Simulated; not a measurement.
The reference is AlCr2C (space group P6_3/mmc, No. 194; a = 2.812 Å, c = 12.599 Å; non-magnetic).

Calculations: plane-wave PAW DFT at the PBEsol level (unnamed code 420 eV), no spin-orbit coupling.

One change was made to it. Results:

```json
[
 {"quantity": "shortest interatomic distance", "base": "1.940 Å", "after": "2.102 Å"},
 {"quantity": "c/a ratio", "base": "4.481", "after": "4.477"}
]
```

Question: Which change produced these results?
A. Cr → Ti
B. Cr → Mo
C. C → P

Answer: B, Cr → Mo. For comparison, the c/a ratio in the other runs: C → P gives 5.611; Cr → Ti gives 4.490.

No phonon test of stability was made. As relaxed here, AlMo2C and AlCr2P are hypothetical phases, not in the database extracts checked. For Ti2AlC in this form, whether it has been made was not checked. Starting moments died away, wholly or in part, for the base and C → P; another magnetic solution may exist. All final runs are without spin polarisation. AlCr2P changed shape or symmetry markedly on relaxing and may have left the parent's structure type.
